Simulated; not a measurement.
TaS$_{2}$ (space group R3m, No. 160; a cell from a computed database, its experimental status unchecked; layered, stacked along the Cartesian z axis)

```
CELL_PARAMETERS angstrom
      1.65770     0.95708    11.62334
     -1.65770     0.95708    11.62334
      0.00000    -1.91415    11.62334
ATOMIC_POSITIONS crystal
  Ta 0.08291 0.08291 0.08291
  Ta 0.91739 0.91739 0.91739
  S  0.37185 0.37185 0.37185
  S  0.53925 0.53925 0.53925
  S  0.79402 0.79402 0.79402
  S  0.62859 0.62859 0.62859
```

All numbers come from PBE-D3(BJ), no spin-orbit coupling, earlier PAW set. k-mesh 16×16×16 (Γ-centred); smearing 0.05 eV (Fermi–Dirac).

| Quantity | Value |
|---|---|
| Volume per atom | 18.44 Å³ |
| Density | 7.36 g/cm³ |
| Band gap | zero |
| Total energy | -3913.911 eV/atom (σ→0; compares only within this code and set-up) |

No phonon test of stability was made. The final runs are not spin-polarised. TaS2 has a high density of states at the Fermi level and may be magnetic at this level.
